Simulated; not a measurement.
# CuI: energy against volume

CuI (zinc blende, F-43m, 27.309 Å³/atom at rest, cube axes along x, y and z) under an equal strain ε along all three axes. r2SCAN in a plane-wave DFT program (PAW, default set), 500 eV, 10×10×10 Γ-centred mesh, Fermi-Dirac smearing 0.05 eV; ions are relaxed within the symmetry of each cell.

Here V stands for volume and E for E less E0.

| volume (Å³/atom) | E less E0 (meV/atom) | pressure (GPa) |
|---|---|---|
| 25.703 | 14.61 | 3.10 |
| 26.099 | 8.04 | 2.23 |
| 26.498 | 3.50 | 1.43 |
| 26.902 | 0.86 | 0.68 |
| 27.309 | 0.00 | 0.00 |
| 27.721 | 0.82 | -0.63 |
| 28.137 | 3.22 | -1.21 |
| 28.557 | 7.10 | -1.74 |
| 28.981 | 12.38 | -2.23 |
| 29.841 | ? | ? |

Taking the third-order Birch-Murnaghan form, a cubic in V^(-2/3) for E over the 9 complete rows: With u = V^(-2/3) - 0.1103, the rows have u = 0.0045182, 0.0033538, 0.0022100, 0.0010808, -0.0000286, -0.0011239, -0.0022027, -0.0032652, -0.0043117. Least squares gives E = 0.000 + 42.4·u + 690606·u² + 3462491·u³. Residuals (row less fit): 0.001, -0.001, -0.004, 0.003, 0.001, 0.000, 0.000, -0.004, 0.001; standard error 0.003 (degrees of freedom: 5). Its minimum lies at u = -0.0000307, so V0 = (0.1102693)^(-3/2) = 27.31. There d²E/du² = 1381000 and d³E/du³ = 2.077e7, so B0 = (4/9) × 27.31^(-7/3) × 1381000 × 0.160218 = 43.8 GPa (the last factor turns the table's units into GPa).

Problem. What does the fit predict for E at V = 29.841, and how far is the calculated value from it?

Solution. u = -0.0063580, so E = 0.000 + 42.4 × (-0.0063580) + 690606 × (-0.0063580)² + 3462491 × (-0.0063580)³ = 26.758 meV/atom. The calculation gives 26.73 meV/atom, 0.028 meV/atom below the prediction (0.1 % of the range of E in the table). The row lies outside the fitted rows, so this is an extrapolation. The fitted rows scatter only by rounding.

Other structures, which can take over under pressure, weren't tried. Rows are the converged runs of the series near zero and its far end; series whose fitted rows scatter by over a few per cent of the range, as at a crossing or softening among them, aren't shown in this form.
